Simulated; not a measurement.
The (10-10) surface of wurtzite ZnO in its 1x1 cell (cut with top plane O + Zn, bottom plane O + Zn), outermost plane spacing 0.95 Å in the ideal cut

Level of theory: PBE (plane waves to 420 eV, PAW).

Model: 36-atom slab, O18Zn18, 23.7 Å thick at the start, 8x5x1 mesh, Fermi-Dirac 0.025 eV, dipole correction, all atoms relaxed; held to the start's symmetry, so lower structures may exist; no spin, no spin-orbit, no U.

The surface energy (mean of both faces) is 53 meV/Å² and the surface energy before relaxation is 1.19 J/m². The ionisation potential (bulk valence edge below the top vacuum level) comes out as 6.03 eV and the electron affinity (the ionisation potential less the bulk band gap) is 5.29 eV. The energy released by relaxation is 0.75 eV. The cost is around 13 core-minutes (rough).
